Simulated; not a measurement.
## A computed series for SnSe: pressure series

Consider SnSe in the GeS type structure (space group Pnma, No. 62; a = 11.492 Å, b = 4.169 Å, c = 4.385 Å; layered, stacked along the Cartesian x axis).

Cell and atoms are relaxed at each pressure.

Method: PBE-D3(BJ), scalar-relativistic without spin-orbit coupling, earlier PAW set.

Notes on the quantities. band gap: an upper bound: an edge found on the path is not a true extremum; the base alone.

```csv
case,density,band gap,shortest interatomic distance
base,6.25 g/cm³,0.46 eV,2.766 Å
pressure −1 GPa,6.04 g/cm³,0.53 eV,2.776 Å
pressure 1.8 GPa,6.54 g/cm³,0.35 eV,2.747 Å
pressure 4.2 GPa,6.85 g/cm³,0.08 eV,2.722 Å
pressure 9 GPa,7.34 g/cm³,zero,2.690 Å
pressure 18 GPa,8.00 g/cm³,zero,2.648 Å
pressure 30 GPa,8.68 g/cm³,zero,2.600 Å
pressure 45 GPa,9.38 g/cm³,zero,2.547 Å
pressure 60 GPa,9.98 g/cm³,zero,2.500 Å
```

The mesh was chosen for an insulator and is coarse for the gapless case. Load acts through the strain it causes; cell and atoms are relaxed under it. No phonon test of stability was made. Competing high-pressure phases were not computed. All final runs are without spin polarisation. Along this pressure series the structure jumps between pressure 4.2 GPa and pressure 9 GPa; cells beyond that are another form of it. The D3 term's C6 switches between coordination references near this geometry, which can add small steps to energies. A zero or small gap of SnSe under pressure 4.2 GPa, SnSe under pressure 9 GPa, SnSe under pressure 18 GPa and SnSe under pressure 30 GPa can be the functional's error rather than a property of the material.
